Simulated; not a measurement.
**By hand: formation energy of AlN (rock salt, Fm-3m) from the elements**

We look at the formation energy of AlN (rock salt, Fm-3m) from the elements. Reaction: Al (fcc) + 1/2 N2 (gas) → AlN (rock salt). A negative value means that the right-hand side lies lower. The value is per atom of the solid.

AlN (rock salt, Fm-3m), 6 atoms in the cell; this is a structure built by hand that this text hasn't matched to a measured one. Conventional cell: a = b = c = 4.0353 Å, α = β = γ = 90.00°.

Method: PAW, neutral cells at 0 K with nuclei at rest, on structures from PBE+D3(BJ). The program runs with its default PAW set. Other levels take these structures. The lattices are those relaxed with PBE+D3(BJ), so at other levels the solids can be strained, which adds to the spread. A dispersion term (D3(BJ), or D4 for r2SCAN) was computed beside these levels and is taken off wherever the name lacks it.

Total energies of the cells in eV, at zero smearing width. They compare only within one column; the weights balance every element.

```csv
cell,atoms,weight,r2SCAN,RPBE
AlN (rock salt),6,+1,-2784.44589,-2784.66903
Al (fcc),1,−3,-540.41139,-540.42815
N2 (gas),2,−3/2,-769.61785,-771.50821
```

r2SCAN: (-2784.44589) − 3 × (-540.41139) − 3/2 × (-769.61785) = -8.785 eV; dividing by 6 atoms gives -1.46 eV/atom.

RPBE: (-2784.66903) − 3 × (-540.42815) − 3/2 × (-771.50821) = -6.122 eV; dividing by 6 atoms gives -1.02 eV/atom.

What follows from the r2SCAN value: A formula unit of AlN has 2 atoms, so it forms with -1.4642 × 2 = -2.928 eV, or -282.5 kJ/mol at 96.485 kJ/mol per eV.
